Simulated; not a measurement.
The reference is BAs in the zinc blende structure (space group F-43m, No. 216; a = 4.768 Å).

It is then changed as follows: a fraction x = 0.25 of the B sites is given to Ga, ordered in a cell of 8 atoms (starting symmetry Pmm2) and fully relaxed.

The other end (x = 1) is GaAs in the zinc blende structure (space group F-43m, No. 216): 22.65 Å³/atom, gap 0.42 eV.

Levels (PAW): PBEsol (420 eV, scalar-relativistic without spin-orbit coupling); PBEsol+SOC (420 eV, with spin-orbit coupling).

The geometry is relaxed with PBEsol.

| Property | Value |
|---|---|
| PBEsol smallest direct gap | 0.36 eV |
| PBEsol band gap | 0.31 eV |
| PBEsol gap character | indirect, Γ → k = (0, 0, 0.143) in the run's primitive reciprocal basis |
| PBEsol valence-band top at Γ | 0.00, -0.46, -0.69 eV |

Q: What does PBEsol+SOC give at this geometry for the smallest direct gap, band gap, gap character and valence-band top at Γ?

A: The smallest direct gap falls by 0.02 eV, from 0.36 eV to 0.34 eV; the band gap shrinks by 0.02 eV, from 0.31 eV to 0.29 eV; the gap character (in this cell's own zone, which can be folded) stays indirect, Γ → k = (0, 0, 0.143) in the run's primitive reciprocal basis; the valence-band top at Γ (three highest Kramers pairs, from the VBM) goes from 0.00, -0.46, -0.69 eV to 0.00, -0.46, -0.77 eV.

Single points use the geometry relaxed with PBEsol. The spin-orbit shifts are approximate. Each cell is one ordered arrangement of few atoms, which overstates ordering effects compared with a random alloy. No phonon test of stability was made. The zero or small gap of GaB3As4 can change with the level of theory. Labels are those of the standard path for the cell's own space group.
